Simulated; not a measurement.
**Pd, response to strain**

The parent structure is Pd in the fcc (Cu type) structure (space group Fm-3m, No. 225; a = 3.8414 Å; relaxed with 0.1 eV smearing). Axes: x, y, z lie along the cube axes.

Strains are applied to the cell and any free atomic positions relax; under biaxial strain the out-of-plane vector relaxes too.

Method: LDA, PAW, 420 eV (scalar-relativistic without spin-orbit coupling).

Candidates:
(a) biaxial strain +1.25 %, plane normal [111], relaxed out of plane
(b) biaxial strain +2.50 %, plane normal [111], relaxed out of plane
(c) biaxial strain +1.67 %, plane normal [111], relaxed out of plane
(d) biaxial strain −0.42 %, plane normal [111], relaxed out of plane

**Question.** Order them by out-of-plane strain, highest first.

**Answer.** (d) biaxial strain −0.42 %, plane normal [111], relaxed out of plane (+0.40 %), (a) biaxial strain +1.25 %, plane normal [111], relaxed out of plane (-1.16 %), (c) biaxial strain +1.67 %, plane normal [111], relaxed out of plane (-1.54 %), (b) biaxial strain +2.50 %, plane normal [111], relaxed out of plane (-2.28 %)

No phonon test of stability was made. All final runs are without spin polarisation. Pd lies near a magnetic instability that expansion can trigger; it was not tested.
